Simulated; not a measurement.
## Unnamed-code run on RbMnCuS₂ (Imm2, 5 atoms in the cell): self-consistent single point

Computed with LDA (PW92), default PAW files made with PBE (plane waves; the unnamed code).

This input was run:

Unnamed-code input:
```yaml
crystal:
  lattice:
    - [-1.991328, 1.991328, 6.827018]
    - [1.991328, -1.991328, 6.827018]
    - [1.991328, 1.991328, -6.827018]
  atoms:
    - { symbol: Rb, position: [0.003662, 0.003662, 0.000000] }
    - { symbol: Mn, position: [0.250000, 0.750000, 0.500000], spin: 4.0 }
    - { symbol: Cu, position: [0.750000, 0.250000, 0.500000] }
    - { symbol: S, position: [0.649970, 0.649970, 0.000000] }
    - { symbol: S, position: [0.350030, 0.350030, 0.000000] }
basis:
  ecutwfc: 420.0
kpoints:
  mp_grid:
    grid: [5, 5, 5]
hamiltonian:
  xc: lda
  pseudopotentials:
    kind: paw
magnetization:
  spin_polarized: true
scf:
  occupations:
    method: fermi_dirac
    width: 0.05
output:
  forces: true
  eigenvalues: true
  stress: true
```

The program printed (abridged):

```
WARN dft: RAYON_NUM_THREADS=1 ignored (pool sized by the plan → 1); use --threads N
basis.fft_grid_basis auto: the FFT boxes are laid along the combinations [[1, 0, 1], [0, 1, 1], [0, 0, 1]] of the cell's own vectors, 3.983, 3.983 and 7.385 Å …
Pseudopotentials: kind: paw
Pseudopotential: Rb, paw, valence charge 9
Pseudopotential: Mn, paw, valence charge 15
Pseudopotential: Cu, paw, valence charge 19
Pseudopotential: S, paw, valence charge 6
Crystal: 5 atoms, lattice volume = 108.287 Å³
Basis set: ecut = 420 eV, 2163 PW (Γ), FFT grids on a1+a3, a2+a3, a3
Bands: 36, of which v1, the nominal top of the filled ones, is band 28 counted from 1 (27 counted from 0)
Symmetry: 4 space group operations
Space group: Imm2 (ITA 44), of the structure as read, at distance tolerance 4.8e-5 Å
Magnetic group: BNS 44.229 (UNI 327), of the structure as read, at distance tolerance 4.8e-5 Å
k-points: 27 of 125 (time reversal used)
PAW frozen core: Rb, regenerated for the run's functional, and the local potential with it
PAW frozen core: Mn, regenerated for the run's functional, and the local potential with it
PAW frozen core: Cu, regenerated for the run's functional, and the local potential with it
PAW frozen core: S, regenerated for the run's functional, and the local potential with it
Initial density: superposition of atomic densities (chi_scale 0.1, normalization cell, long waves kept (reshape's long-wave potential 0.06 eV rms))
Starting moments: Σ|m| = 4 μB on 1 of 5 sites
Initial wavefunctions: pseudopotential atomic-orbital guess
Eigensolver: davidson
Functional: x = slater, c = lda
SCF iter   1: F=—  HF=-15310.372923 eV  |F-HF|=—  |Δ(HF+E_count)|=         —  Δρ=6.28e-2 (↑4.03e-2 ↓6.28e-2)  dr2=9.64e0  dr2_m=5.30e-1  M=4.943 μB ∫|m|=4.945 μB  β_m=0.30  ethr=3.10e-3  ⟨swp⟩=7.6  Hψ=8516  notcnv=0
Mixer restart at iter 1: flushing history
all-band conjugate gradients solve this SCF's bands
preconditioner: auto → Kerker (q_TF=auto, 2.437 Å⁻¹)
spin=Collinear: Kerker preconditioning applied to the charge; magnetization (m = ρ↑ − ρ↓) channel mixes plain (no charge-response kernel on spin).
SCF iter   2: F=—  HF=-15310.334006 eV  |F-HF|=—  |Δ(HF+E_count)|=   3.89e-2  Δρ=2.48e-2 (↑2.48e-2 ↓2.13e-2)  dr2=1.30e0  dr2_m=1.99e-1  M=4.992 μB ∫|m|=4.992 μB  β_m=0.28  ethr=3.10e-3  ⟨swp⟩=2.3  Hψ=4244  notcnv=0  defer=94
   [... lines left out ...]
SCF iter  11: F=—  HF=-15309.943350 eV  |F-HF|=—  |Δ(HF+E_count)|=   4.58e-6  Δρ=5.70e-5 (↑3.95e-5 ↓5.70e-5)  dr2=6.49e-6  dr2_m=1.06e-7  M=4.987 μB ∫|m|=4.996 μB  β_m=0.92  ethr=2.56e-8  ⟨swp⟩=2.7  Hψ=2971  notcnv=0  defer=94
SCF iter  12: F=—  HF=-15309.943349 eV  |F-HF|=—  |Δ(HF+E_count)|=   6.14e-7  Δρ=9.38e-6 (↑5.69e-6 ↓9.38e-6)  dr2=2.36e-7  dr2_m=6.20e-9  M=4.987 μB ∫|m|=4.996 μB  β_m=0.96  ethr=1.18e-8  ⟨swp⟩=2.0  Hψ=2456  notcnv=0  defer=94
SCF iter  13: F=—  HF=-15309.943349 eV  |F-HF|=—  |Δ(HF+E_count)|=   3.10e-8  Δρ=1.14e-6 (↑1.01e-6 ↓1.14e-6)  dr2=6.29e-9  dr2_m=2.57e-11  M=4.987 μB ∫|m|=4.996 μB  β_m=0.98  ethr=4.29e-10  ⟨swp⟩=2.1  Hψ=2742  notcnv=0  defer=94
SCF iter  14: F=-15309.943349 eV  HF=-15309.943349 eV  |F-HF|=2.02e-10  |Δ(HF+E_count)|=   3.87e-9  Δρ=3.99e-7 (↑2.39e-7 ↓3.99e-7)  dr2=4.92e-10  dr2_m=1.14e-11  M=4.987 μB ∫|m|=4.996 μB  ethr=1.14e-11  ⟨swp⟩=9.4  Hψ=8108  notcnv=0
SCF 1 converged in 14 iterations: F = -15309.943349 eV  dr2 = 4.92e-10
SCF converged after 14 iterations
Magnetization: 4.9871 μB (29.9935 up, 25.0065 down)
Absolute magnetization: 4.9954 μB (∫|ρ↑−ρ↓|, with the PAW one-centre terms)
Spin contamination: 0.0135 ħ² per cell (⟨S²⟩ above its minimum at these occupations)
Per-site moments (μB) at R_I (Å): [(0.019624875719780277, 1.4242639121900538), (3.881473220374389, 0.9960686073700528), (0.1634909547264967, 0.9960686073700528), (0.13380240226861606, 0.9960686073700528), (0.13581994703625574, 0.996068607370053)]
Free energy (F): -15309.943349 eV
Harris-Foulkes:  -15309.943349 eV  (|F-HF|=2.02e-10)
Internal energy: -15309.940672 eV  (E = F + TS)
E sigma→0 (E₀):  -15309.942011 eV
Entropy (-TS):   -0.002677 eV (-0.535 meV/atom)
Fermi energy:    8.234711 eV
--- Per-component energies (eV) ---
  E_band       = -897.503124
  E_kinetic    = 1009.492948
  E_local      = -10928.822877  (includes V_loc(G=0)·N_el)
  E_nonlocal   = 891.528893
  E_hartree    = 4759.959215
  E_xc         = -520.945698
  E_vxc        = -569.355620  (∫ρ·V_xc dr)
  E_paw        = -6508.066665  (= ΣΔE_a)
  E_vpaw       = -820.266289  (= ΣTr[D̂ρ^β])
  E_aug_tail   = 0.000208  (compensation charges beyond the density's cutoff)
  E_ewald      = -4014.497962
  E_core_change = 1.411267  (= ΣΔE_core)
  E_smearing   = -0.002677  (= −TS)
  E_closure    = -0.000000  (closes the sum)
  Σ components = -15309.943349   (vs F -15309.943349, Δ=0.00e0)
--- Forces (eV/Å), atoms counted from 1 ---
  atom   1  Rb    -0.00000000     0.00000000    -0.06750206
  atom   2  Mn     0.00000000     0.00000000     0.04192439
  atom   3  Cu    -0.00000000     0.00000000     0.01858664
  atom   4  S      0.00000000     0.00000000     0.47318221
  atom   5  S     -0.00000000     0.00000000    -0.46619248
  max |Σ_I F_I| component: 1.29e-6 eV/Å
--- Stress (GPa, compression-positive) ---
       -5.211499      -0.000000      -0.000000
       -0.000000      -5.238778      -0.000000
       -0.000000      -0.000000      -4.265244
  P = ⅓ Tr σ = -4.9052 GPa (-49.052 kbar)
  The stress holds the Pulay correction. Without it, at fixed plane waves, as pw.x and ABINIT print it: P = -4.9301 GPa
--- Band table (eV; the first three rows and the last of 54) ---
  k-point 0 ↑: bands = ["-103.5904", "-72.5011", "-61.4461", "-61.4459", "-61.3754", "-41.6693", "-41.5961", "-41.5931", "-19.2582", "-5.7712", "-5.1309", "-3.1981", "-3.1974", "-3.1916", "2.2894", "3.3103", "3.4133", "3.4242", "4.0862", "4.0938", [...]
  k-point 1 ↑: bands = ["-103.5904", "-72.5011", "-61.4462", "-61.4459", "-61.3754", "-41.6692", "-41.5968", "-41.5938", "-19.2367", "-5.5350", "-4.9954", "-3.3478", "-3.3001", "-3.2787", "2.4435", "3.1663", "3.3080", "3.5564", "3.5852", "4.0508", [...]
  k-point 2 ↑: bands = ["-103.5904", "-72.5010", "-61.4462", "-61.4460", "-61.3754", "-41.6690", "-41.5978", "-41.5948", "-19.2028", "-5.0234", "-4.8452", "-3.5795", "-3.5364", "-3.3111", "1.9965", "2.3034", "3.7337", "3.8836", "3.9137", "4.4012", [...]
  k-point 26 ↓: bands = ["-103.3814", "-68.2887", "-61.2376", "-61.2370", "-61.1881", "-37.5366", "-37.5135", "-37.5129", "-19.2376", "-5.4391", "-4.8311", "-3.2693", "-3.2284", "-3.1617", "3.1027", "3.4221", "3.9960", "4.0487", "4.3070", "4.5179", [...]
```

The run converged in 14 iterations.

The starting cell comes from a database of computed structures (which also holds hypothetical and non-ambient phases and stackings), without a prior relaxation at this level. Its lattice was rescaled by up to half a per cent. One atom was moved a little off its site on purpose. With one magnetic atom in the cell only a parallel order is possible. With a pressure of about -5 GPa the cell is away from its equilibrium volume at this level. The unnamed code's pressure includes its estimate of the finite-basis (Pulay) stress.

Cost on one core of a shared machine: roughly 30 s.
